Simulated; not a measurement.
## Thermal expansion of TiN (rock salt, Fm-3m)

Method: quasi-harmonic approximation, PBEsol; phonon mesh 4×4×4, k mesh 16×16×16.

| T (K) | α_L (10⁻⁶/K) | C_P (J/mol/K) | bulk modulus B_T (GPa) | γ |
|---|---|---|---|---|
| 100 | 2.2 | 11.1 | 293 | 1.97 |
| 200 | 5.3 | 28.0 | 290 | 1.89 |
| 300 | 7.2 | 37.9 | 286 | 1.87 |
| 400 | 8.3 | 43.3 | 281 | 1.87 |
| 500 | 9.0 | 46.6 | 277 | 1.88 |
| 600 | 9.6 | 48.7 | 272 | 1.88 |
| 700 | 10.0 | 50.3 | 267 | 1.89 |
| 800 | 10.4 | 51.6 | 262 | 1.90 |
| 900 | 10.8 | 52.7 | 256 | 1.92 |
| 1000 | 11.2 | 53.8 | 251 | 1.93 |

```
Property                                          Value
---------------------------------------  --------------
conventional lattice constants at 300 K     a = 4.219 Å
entropy at 300 K                         31.2 J/(mol K)
adiabatic bulk modulus at 300 K                 289 GPa
bulk modulus without vibrations                 300 GPa
zero-point volume expansion                      0.77 %
```

Zero-point expansion and the electrons' thermal free energy are included. Anharmonic terms beyond the volume dependence of harmonic modes are not.

No phase change or melting is allowed for: the numbers belong to this structure as given.

The PAW data sets were generated under PBE and serve the other functionals too.
